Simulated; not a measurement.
Starting structure for Ag on the 1x1 (111) surface of fcc Pt, one in a 2x2 cell, started at the site 'hollow Pt-Pt-Pt over Pt at depth 4.6 Å'.

```xyz
17
Lattice="5.6144 0.0000 0.0000 -2.8072 4.8622 0.0000 0.0000 0.0000 26.0000" Properties=species:S:1:pos:R:3 pbc="T T T"
Pt     0.0000     1.6207     9.5649
Pt    -1.4036     4.0519     9.5649
Pt     2.8072     1.6207     9.5649
Pt     1.4036     4.0519     9.5649
Pt     1.4036     0.8104    11.8668
Pt     0.0000     3.2415    11.8668
Pt     4.2108     0.8104    11.8668
Pt     2.8072     3.2415    11.8668
Pt     0.0000     0.0000    14.1332
Pt    -1.4036     2.4311    14.1332
Pt     2.8072     0.0000    14.1332
Pt     1.4036     2.4311    14.1332
Pt     0.0000     1.6207    16.4351
Pt    -1.4036     4.0519    16.4351
Pt     2.8072     1.6207    16.4351
Pt     1.4036     4.0519    16.4351
Ag     1.4036     0.8104    18.8151
```

These are PBE (plane waves to 420 eV, PAW) values and carry that method's errors.

Set-up: 17 atoms, 6.9 Å thick at the start under the adsorbate (thin: gaps and levels are the slab's own); mesh 6x6x1; 0.1 eV smearing; dipole correction on; 8 atoms held, the rest relaxed; held to the start's symmetry, so lower structures may exist; no spin, no spin-orbit, no U, no dispersion correction. Held atoms (counted from 1): 1, 2, 3, 4, 5, 6, 7, 8.

Problem. Which atoms move most when this structure relaxes, how far, and what energy is gained?

Solution. the energy falls by 0.12 eV. At the end it is bonded to 3 Pt. In PBE it is, or lies within 0.03 eV of, the lowest of the starts that converged. Moves over a fifth of the largest (Å, atoms counted from 1):

| atom | Δx | Δy | Δz |
|---|---|---|---|
| Ag17 | 0.00 | 0.00 | -0.18 |

Path of the relaxation:

```csv
step,E − E_final (eV),largest force component (eV/Å)
1,0.115,0.958
2,0.007,0.293
3,0.000,0.052
4,0.000,0.003
```
